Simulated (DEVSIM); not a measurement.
Structure: TiN/AlN/n-Si capacitor, at 300 K.

| layer (left to right) | material | thickness (nm) | Nd (cm⁻³) |
|---|---|---|---|
| 1 | AlN | 3.00 | - |
| 2 | Si | 10000 | 3.3e15 |

Metal gate on the left, work function 4.7 eV. Fixed charge at the semiconductor interface 1.1e12 cm⁻² (in units of +e); interface traps 2.2e10 cm⁻² eV⁻¹, uniform in energy, neutral level at 0.5 of the gap above the valence band.

The device is made up for the run: typed textbook-type constants, with dimensions and the other settings drawn at random. Values at 300 K.

| parameter | AlN | Si |
|---|---|---|
| gap (eV) | 6.1 | 1.124 |
| affinity (eV) | 1.9 | 4.05 |
| permittivity | 8.5 | 11.7 |
| Nc (cm⁻³) | - | 2.86e19 |
| Nv (cm⁻³) | - | 3.1e19 |

DEVSIM, 1D Poisson equation in equilibrium, Boltzmann statistics, complete ionisation; no quantum confinement or tunnelling. Metal contacts follow the ideal Schottky-Mott rule: no Fermi-level pinning, no interface dipoles.

The interface trap density was swept, all else fixed.

```
interface trap density (cm^-2 eV^-1)  flat-band voltage (V)  minimum of the low-frequency capacitance (μF/cm²)  threshold voltage (band bending 2φF) (V)
------------------------------------  ---------------------  -------------------------------------------------  ----------------------------------------
0                                                      0.35                                             0.0232                                     -0.32
1e10                                                   0.35                                             0.0248                                     -0.32
2.2e10                                                 0.35                                                  ?                                     -0.32
1e11                                                   0.35                                             0.0389                                     -0.32
3e11                                                   0.35                                             0.0696                                     -0.32
1e12                                                   0.37                                              0.171                                     -0.34
2e12                                                   0.39                                              0.303                                     -0.36
```

Task: Some entries are withheld; supply them.

Result: 
- 2.2e10, minimum of the low-frequency capacitance (μF/cm²): 0.0267
